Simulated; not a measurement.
Given:

```xyz
2
Lattice="0.0000 1.7858 1.8394 1.7858 0.0000 1.8394 1.7858 1.7858 0.0000" Properties=species:S:1:pos:R:3 pbc="T T T"
C      0.0000     0.0000     0.0000
C      0.8929     0.8929     0.9197
```

No spin polarisation.

All numbers come from PBE (PAW, no spin-orbit coupling). k-mesh 16×16×16 (Γ-centred); smearing 0.05 eV (Fermi–Dirac).

**Question.** Predict the valence-band top at Γ and electron mass.

**Answer.** The valence-band top at Γ (three highest levels, from the VBM) is 0.00, 0.00, -0.45 eV and the electron mass is 1.6 mₑ along k, 0.29 mₑ across (off the special points).

The levels and masses belong to the bands next to the band gap. The cells carry an imposed strain or load. Effective masses come from finite differences of ±0.01 Å⁻¹. Along k means along the line from Γ to the band edge. No phonon test of stability was made. The cell was made from C in the diamond structure (space group Fd-3m, No. 227) by this change: uniaxial strain ε_zz = +3.00 %.
